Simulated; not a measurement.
Take TiN in the rock salt structure (space group Fm-3m, No. 225; a = 4.205 Å; relaxed with 0.1 eV smearing) as the base. Axes: x, y, z lie along the cube axes.

Calculations: PBEsol, no SOC.

One thing is altered: tensor shear ε_xz = −1.38 % (engineering shear γ = -0.0276), atoms relaxed at fixed cell.

Predict the stress tensor and what it implies for the stiffness.

Stress of the strained cell less that of the base (GPa, compression positive):
```
    0.1     0.0     4.7
    0.0    -0.1     0.0
    4.7     0.0     0.1
```

Then −Δσ/γ with γ = 2ε = -0.0276 gives secant stiffness values (nonlinear terms included at this strain): C55 ≈ 172 GPa.

Stability against distortions was not tested. The final runs are not spin-polarised.
